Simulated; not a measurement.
The starting structures come from a database of crystals and need not be the phases stable at ambient conditions.

 Where the default PAW files enter, the runs use the earlier of the program's two default sets.

## Evanescent states of KAg₂AsO₄ (I-42m, not sure to be the ambient phase, 8 atoms a cell, 16.3 Å³ an atom, -5 GPa at this level) along the normal of (110)

The numbers are results of r2SCAN (plane waves, PAW), not measurements.

No gap correction and no spin-orbit coupling.

Energies count from the valence-band top; κ is the least over a 6×6 mesh across the current.

```json
[
 {"E (eV)": "0.03", "κ (1/Å)": "0.081", "where": "off Γ"},
 {"E (eV)": "0.07", "κ (1/Å)": "0.138", "where": "off Γ"},
 {"E (eV)": "0.12", "κ (1/Å)": "0.177", "where": "off Γ"},
 {"E (eV)": "0.17", "κ (1/Å)": "0.173", "where": "Γ"},
 {"E (eV)": "0.23", "κ (1/Å)": "0.165", "where": "Γ"},
 {"E (eV)": "0.28", "κ (1/Å)": "0.155", "where": "Γ"},
 {"E (eV)": "0.33", "κ (1/Å)": "0.145", "where": "Γ"},
 {"E (eV)": "0.38", "κ (1/Å)": "0.133", "where": "Γ"},
 {"E (eV)": "0.42", "κ (1/Å)": "0.120", "where": "Γ"},
 {"E (eV)": "0.47", "κ (1/Å)": "0.104", "where": "Γ"},
 {"E (eV)": "0.53", "κ (1/Å)": "0.085", "where": "Γ"},
 {"E (eV)": "0.57", "κ (1/Å)": "0.058", "where": "Γ"}
]
```

**Question.** How thick must the barrier be to attenuate the transmission by 10^4 when the electrodes' Fermi level lies at 0.57 eV, and what attenuation does that film give at 0.17 eV?

**Answer.** d = 4 ln 10 / (2 × 0.058) = 79.4 Å. At 0.17 eV it gives 4 × 0.173/0.058 = 11.9 decades.
